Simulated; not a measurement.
Structures of equal composition on the (111) surface of germanium: C on one of 4 surface atoms, Cl on every dangling bond; C on one of 4 atoms under the surface, Cl on every dangling bond. C takes the place of the germanium atom named; it is not adsorbed on it. The slabs share one bottom face, and each structure is named by its start. These are constructed structures in small cells; real faces may alloy, dewet or reconstruct in larger ones, and not all known structures of the face are among them. Slabs of about 15 Å with all that they carry, Fermi-Dirac smearing of 0.025 eV. Bottom of the slabs: built like the top, H on every dangling bond, free. Relaxed from the named starts with such symmetry as they have, on meshes of like density; energies extrapolated to zero smearing; no spin-orbit coupling, no U. Spin-polarised runs, if any, are marked in brackets, and their order is one that fits the cell; the others ran without spin. Where a second, spin-polarised start was run, the lower counts.

The numbers are results of PBE (plane waves to 420 eV, PAW), not measurements.

Problem. Put the candidates in order of energy per 1x1 cell, lowest first, for PBE.

Solution. C on one of 4 atoms under the surface, Cl on every dangling bond (0.000 eV, no gap over 0.04 eV on the mesh), C on one of 4 surface atoms, Cl on every dangling bond (0.140 eV, no gap over 0.04 eV on the mesh)
